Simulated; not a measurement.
System: interstitial H in zinc-blende InP (charge state +1). The step: a concerted move, in which H travels most; the atom moves 1.69 Å along (0.27, -0.07, 0.06) of the unit cell; the moving atom starts with neighbours In at 2.17; P at 1.43 Å and ends with P at 1.43 Å. A PBE band (plane-wave PAW, one k-point at (0.250, 0.250, 0.250), 64 host sites, 27 SCF runs with any check of the saddle's order, static, no finite-size correction) gives a forward barrier of 0.28 eV. The saddle point's order was not checked, and it lies on a symmetry element of the cell, where a band can be held. The charge state is imposed; whether it is stable for some Fermi level was not computed. Sites that were not tried may lie lower.

Single points at the band's start and saddle point can refine it. Rough cost of one point, in units of the band's mean SCF on the same machine:

```json
[
 {"Level": "PBE, a 2×2×2 k-point mesh shifted by half a step", "Cost of one point": "about 4"},
 {"Level": "r2SCAN at 500 eV, one k-point at (0.250, 0.250, 0.250)", "Cost of one point": "about 2"}
]
```

Which of these move the barrier by more than 0.1 eV, and how far does each move it?

Not one does. PBE, a 2×2×2 k-point mesh shifted by half a step: +0.01 eV; r2SCAN at 500 eV, one k-point at (0.250, 0.250, 0.250): +0.04 eV. Each functional is compared with PBE at the same k-points.

The program is a quantum-chemistry and plane-wave code.
